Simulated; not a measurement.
Start of a relaxation of an F-capped Ge nanowire along [110], 8 atoms a period besides the caps:

```
CELL_PARAMETERS angstrom
     18.00000     0.00000     0.00000
      0.00000    20.50000     0.00000
      0.00000     0.00000     4.07294
ATOMIC_POSITIONS crystal
  Ge 0.38686 0.46488 0.00000
  Ge 0.38686 0.53512 0.50000
  Ge 0.50000 0.32439 0.50000
  Ge 0.50000 0.39463 0.00000
  Ge 0.50000 0.60537 0.50000
  Ge 0.50000 0.67561 0.00000
  Ge 0.61314 0.46488 0.00000
  Ge 0.61314 0.53512 0.50000
  F  0.30626 0.41483 0.00000
  F  0.30626 0.58517 0.50000
  F  0.41940 0.27435 0.50000
  F  0.58060 0.27435 0.50000
  F  0.41940 0.72565 0.00000
  F  0.58060 0.72565 0.00000
  F  0.69374 0.41483 0.00000
  F  0.69374 0.58517 0.50000
```

All values below come from PBE (plane waves to 420 eV, PAW). Mesh 1×1×8. No spin polarisation. One-dimensional cell, images about 11 Å apart. An idealised model, cut from the bulk lattice. Values not marked SOC lack spin–orbit coupling. Fermi–Dirac width 0.02 eV. Atoms and the period are free.

Problem. What does it relax into, and how much energy is released?

Solution. The free energy falls by 0.215 eV a period.

```
CELL_PARAMETERS angstrom
     18.00000     0.00000     0.00000
      0.00000    20.50000     0.00000
      0.00000     0.00000     4.21462
ATOMIC_POSITIONS crystal
  Ge 0.38890 0.46657 0.00000
  Ge 0.38890 0.53343 0.50000
  Ge 0.50000 0.32824 0.50000
  Ge 0.50000 0.39363 0.00000
  Ge 0.50000 0.60637 0.50000
  Ge 0.50000 0.67176 0.00000
  Ge 0.61110 0.46657 0.00000
  Ge 0.61110 0.53343 0.50000
  F  0.30981 0.41603 0.00000
  F  0.30981 0.58397 0.50000
  F  0.42301 0.27646 0.50000
  F  0.57699 0.27646 0.50000
  F  0.42301 0.72354 0.00000
  F  0.57699 0.72354 0.00000
  F  0.69019 0.41603 0.00000
  F  0.69019 0.58397 0.50000
```
